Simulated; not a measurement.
## Lattice parameter c of brucite Mg(OH)2 (model structure) at several levels of theory

No measured value is used here.

| level (code) | value (Å) |
|---|---|
| LDA | 4.442 |
| PBE | ? |
| PBEsol | ? |
| PBE-D3(BJ) | 4.609 |
| PBE-D4 | 4.673 |
| rVV10 | 4.680 |
| r²SCAN | 4.677 |
| r²SCAN-D4 | 4.632 |
| r²SCAN+rVV10 | 4.611 |
| HSE06 | ? |

**Question.** Complete the blanks.

**Answer.** 
- PBE, value (Å): 4.832
- PBEsol, value (Å): 4.580
- HSE06, value (Å): 4.797

PBE-D4, r²SCAN-D4: a distance lies near a switch of the dispersion term, which can move the cell. K meshes differ between the levels. The program's density-functional and Hartree–Fock values are scalar-relativistic unless marked +SOC, with PAW data made under PBE.

A model structure was made by putting elements into a prototype or built by hand; here it ended with the formula and space group of a phase in our tables.
